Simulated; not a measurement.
Consider this model of amorphous Al₂₈O₄₅B₂.

```
Al28B2O45
1.0
    9.58685     0.25699    -0.09010
    0.25699     9.23569     0.11635
   -0.09010     0.11635     9.25169
Al O B
28 45 2
Cartesian
  2.23167   3.41185   4.94645
  3.97570   7.94255   9.14062
  1.94904   1.97127   2.38328
  8.67609   8.14687   6.57388
  0.25143   3.80044   7.02973
  5.94389   0.31423   7.39433
  6.22496   6.30019   8.07755
  3.43353   8.37275   2.69477
  3.11409   5.77289   6.93630
  6.10330   3.18375   8.61612
  3.56366   1.41077   7.28448
  3.92573   8.24721   5.51376
  6.80363   6.86019   4.85015
  6.51614   7.89995   1.34766
  9.33897   1.93094  -0.01895
  8.62570   1.36204   5.44845
  6.88682   3.80983   5.78472
  6.47142   4.83236   1.79679
  4.10990   3.53065   1.88198
  9.37706   3.76100   2.71565
  9.27139   5.79015   4.60603
  1.47887   8.58608   7.79364
  1.48418   6.14340   1.92386
  8.56041   8.53278   3.07072
  4.73078   1.75120   4.06024
  1.85843   3.82134   0.19430
  4.02154   5.74776   3.98708
  7.13492   1.76660   2.08032
  0.53968   5.37751   0.46876
  2.28038   7.51569   0.73908
  5.08764   4.88674   2.91255
  4.82182   9.41948   6.42854
  7.04948   7.19137   6.67595
  5.81326   2.60198   5.14813
  3.31990   2.78750   3.50750
  5.42251   3.91843   0.66082
  4.38873   6.45393   8.09809
  7.59811   2.24540   0.12827
  6.86667   6.17396   0.65336
  0.84344   4.55070   5.54527
  4.72321   8.00570   1.57225
  2.78011   6.83904   3.32783
  0.17105   7.22890   7.97188
  0.42650   2.53764   1.48408
  6.29823   4.48717   7.38733
  1.84903   0.20948   2.08184
  7.64075   3.59413   2.44075
  2.58223   2.25566   6.19377
  7.63290   9.28447   1.64457
  5.00777   6.91761   4.94142
  2.13203   4.71760   7.87842
  8.85211   5.35499   7.61860
  7.43238   0.44520   6.51659
  2.95927   2.47252   0.90942
  2.59605   7.46927   6.45866
  7.53679   5.20898   4.83160
  7.06640   7.40164   3.12584
  0.43804   0.03323   0.03360
  3.38482   4.85104   5.36224
  8.49147   3.00505   6.10318
  0.41161   7.74764   2.15335
  5.15380   1.84416   8.01657
  5.93571   8.35577   8.78170
  8.20870   0.97953   3.71527
  4.03773   9.34124   4.07148
  8.86102   7.52142   4.84724
  0.48951   9.24441   6.44401
  0.92607   2.59605   3.85909
  0.19828   5.21793   3.04622
  5.42427   1.92514   2.43986
  2.63172   4.74599   1.64124
  0.69905   2.74351   8.31960
  3.07479   9.31186   8.32432
  1.29840   8.55747   1.27289
  9.57676   6.18023   8.41985
```

Methods: PBE, scalar-relativistic without spin-orbit coupling; r2SCAN, scalar-relativistic without spin-orbit coupling; HSE06, scalar-relativistic without spin-orbit coupling. Neutral PBE cell, which sets geometry, pressure and energy: sampling: a 2×2×2 Γ-centred mesh; Fermi-Dirac width 0.02 eV; no spin polarisation. Exact exchange is cut at the faces of this 9 Å cell, which leaves hybrid gaps a finite-size error.

The cell was made by melting and quenching with the CHGNet potential and then relaxed with DFT. O atoms were pushed apart during the dynamics, to hinder bonds among them. The hot cell started wider than the set density and was brought back towards it in steps. It is the lowest in DFT energy of 2 quenches. It is a model cell: composition and starting density were chosen by hand, and all elements were melted together. No dispersion term was used. Cooling ran many orders faster than in experiment, which tends to leave more defects and strain. One small periodic cell is one sample of the glass; other quenches scatter about these values. Volume and shape were free in the relaxation.

Q: Give the pressure, the energy against reference phases and the spacing of the highest filled and lowest empty levels.

A: 
```json
{
  "Pressure on a 2×2×2 Γ-centred mesh": "0.05 GPa",
  "Largest force and stress component on that mesh (the relaxation ran on the zone centre alone)": "0.04 eV/Å and 0.1 GPa",
  "Energy relative to corundum + B2O3 (P3_121) (lowest mix at this level among the phases computed, not always the ambient ones)": "153 meV/atom",
  "Level gap on a 2×2×2 Γ-centred mesh (PBE)": "3.56 eV",
  "Level gap at the zone centre (PBE)": "3.58 eV",
  "Level gap at the zone centre (r2SCAN)": "4.22 eV",
  "Level gap at the zone centre (HSE06)": "5.29 eV",
  "Distance between the nearest levels spread over more than a fifth of the atoms or a third of the atoms of their main element (six at least) (PBE, zone centre)": "4.00 eV"
}
```

Q: At PBE and the zone centre, how localised are the states just below and above the Fermi level (participation number: the atoms over which a state spreads)?

A: The highest filled state is spread over 3.3 atoms' worth, largest on O54, with weights by element (charge in smoothed Voronoi cells) O 0.94, Al 0.05, B 0.00. The lowest empty state is spread over 65.6 atoms' worth, largest on Al18, with weights by element (charge in smoothed Voronoi cells) O 0.59, Al 0.40, B 0.01.

At PBE the levels at the filled edge of the gap are localised (band-tail or defect states), and the nearest spread-out levels lie 4.0 eV apart at the zone centre.

Bonds are counted up to Al-Al 2.66 Å, Al-O 2.44 Å, Al-B 2.25 Å, O-O 1.58 Å, O-B 1.80 Å, B-B 1.97 Å. Two cations that share two anions don't count as bonded, nor two that share one unless they lie closer than Al-Al 2.59 Å, Al-B 2.19 Å, B-B 1.80 Å.

Added carriers, by PBE, scalar-relativistic without spin-orbit coupling on the zone centre alone. Charged cells keep the cell fixed and stand in a uniform background, with no image correction, at a width of 0.01 eV; where the count is odd the moment is locked at 1 μB, unless the neutral cell bore moments. Each starts from the undistorted neutral geometry alone. PBE's self-interaction favours spread-out carriers, so it can miss traps that a hybrid finds.

Q: What happens at PBE when the cell takes an extra electron and the atoms relax?

A: Relaxation lowers the charged cell by 0.02 eV. The largest moves are Al25 0.02 Å, Al13 0.02 Å, O66 0.02 Å, Al18 0.02 Å. The level that holds the added charge spreads over 64.1 atoms' worth, most on Al13 (weight 0.03): a carrier spread over the cell. No bond crosses its cut-off with a change of over 0.15 Å (metal-metal contacts aside). Made neutral again at that geometry, the cell lies +0.02 eV from the neutral start.

Q: What happens at PBE when the cell takes a hole and the atoms relax?

A: Relaxation lowers the charged cell by 0.31 eV. The largest moves are Al19 0.19 Å, O54 0.15 Å, Al3 0.13 Å, Al5 0.13 Å. The level that was emptied spreads over 2.9 atoms' worth, most on O54 (weight 0.43): a localised (trapped) carrier, which neighbours of that atom can share. No bond crosses its cut-off with a change of over 0.15 Å (metal-metal contacts aside). Made neutral again at that geometry, the cell lies +1.21 eV from the neutral start.
